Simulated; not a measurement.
Starting geometry of a relaxation of a model of amorphous Al28O45Mo, as a machine-learned potential (CHGNet) left it. It is a model cell: composition and starting density were chosen by hand, and all elements were melted together.

```xyz
74
Lattice="9.3610 0.0000 0.0000 0.0000 9.3610 0.0000 0.0000 0.0000 9.3610" Properties=species:S:1:pos:R:3 pbc="T T T"
Al     6.8815     9.0177     6.2666
Al     2.8556     2.4421     0.1108
Al     6.7760     6.7110     8.2950
Al     5.8968     1.8595     1.3194
Al     7.7206     3.9739     1.7533
Al     7.3623     4.7926     5.4984
Al     9.1604     6.8906     7.0985
Al     4.6415     8.7390     3.7992
Al     0.2706     0.3824     4.0921
Al     2.7294     4.9691     2.0803
Al     1.9724     8.7942     2.1599
Al     9.2391     6.8673     0.9233
Al     1.9603     7.5066     5.3509
Al     0.3258     4.1151     8.7946
Al     5.5235     5.7467     3.3109
Al     4.3893     6.9205     6.9730
Al     4.0972     4.3616     5.0945
Al     7.7781     7.6444     3.9508
Al     0.7548     2.5380     2.0597
Al     4.1952     7.2222     0.6597
Al     2.0696     8.6637     8.5234
Al     6.7684     8.7043     1.4805
Al     5.3388     4.4590     0.3035
Al     7.9054     1.9844     8.7818
Al     2.0114     4.6872     6.8179
Al     8.7109     2.1015     6.2064
Al     0.3938     5.2876     3.7566
Al     6.4490     1.7766     4.2164
O      1.2766     8.0945     6.9680
O      1.2006     5.8381     5.3037
O      3.8124     5.4845     0.8240
O      2.4138     3.5134     5.4433
O      5.6674     0.3452     5.1264
O      7.7197     0.9494     7.1792
O      6.6897     2.6893     2.6846
O      0.8136     1.4226     5.4165
O      8.2088     7.8044     2.1479
O      7.8937     0.4260     4.0419
O      8.3885     7.3981     8.7048
O      9.2598     2.5764     0.5496
O      9.2051     3.6934     3.0411
O      3.5355     7.6554     8.4195
O      8.7993     5.1170     0.7149
O      7.5085     2.9859     5.2487
O      0.9423     0.8957     2.5421
O      5.5648     0.4012     2.4246
O      8.8277     3.1294     7.5862
O      5.9248     7.5310     0.4955
O      1.1526     8.2095     3.9098
O      4.5535     2.7396     0.4744
O      1.2797     5.9239     2.3769
O      3.8058     5.1101     3.4728
O      3.2417     0.9781     6.9584
O      7.0770     0.7729     0.4610
O      3.5962     8.0118     2.1934
O      3.7238     7.7117     5.3506
O      2.2955     3.2783     1.6802
O      2.4118     0.7543     0.1555
O      3.1949     0.5685     3.8831
O      4.6788     2.6344     4.8899
O      7.7805     5.6818     6.9336
O      3.6037     5.3757     6.5222
O      5.9395     7.8046     7.1086
O      1.2782     7.9524     0.6788
O      2.0708     3.5053     8.2869
O      8.0982     5.8114     4.1106
O      8.2561     7.9519     5.7027
O      5.4939     5.5061     8.2519
O      5.9717     7.4567     3.5727
O      0.8741     5.5779     7.8436
O      6.8510     3.2950     0.1927
O      5.7414     5.0761     4.9501
O      6.2415     5.0653     1.8637
Mo     3.0293     1.6666     5.3856
```

Computed with PBE, scalar-relativistic without spin-orbit coupling (plane waves to 420 eV, PAW). Sampling: the zone centre alone; Fermi-Dirac width 0.02 eV; no spin polarisation. The cell may change its shape at fixed volume.

Bonds are counted up to Al-Al 2.66 Å, Al-O 2.20 Å, Al-Mo 2.85 Å, O-O 1.58 Å, O-Mo 2.42 Å, Mo-Mo 3.04 Å. Two cations that share two anions don't count as bonded, nor two that share one unless they lie closer than Al-Al 2.59 Å, Al-Mo 2.77 Å, Mo-Mo 2.95 Å.

**Question.** What does the relaxation do?

**Answer.** The energy falls by 34 meV/atom in 24 steps, and the largest force component goes from 1.73 to 0.010 eV/Å. The calculation finished and met its thresholds. Stress components of up to 2.5 GPa stay. Mean coordination at one set of cut-offs (metal atoms count anions alone where O, N, F or Cl are present): Al 4.46 to 4.46, O 2.89 to 2.89, Mo 5.00 to 5.00. A later run seeded with moments lost them.

**Question.** Which 6 atoms move most, and how (Å, apart from the cell's own change and a common shift)?

**Answer.** 
```
atom     dx     dy     dz
----  -----  -----  -----
O38    0.19   0.90   0.30
O67   -0.10   0.40  -0.69
Al25   0.35  -0.10   0.50
O44   -0.36   0.23   0.37
O68    0.40  -0.32  -0.10
Al18  -0.25  -0.34  -0.27
```
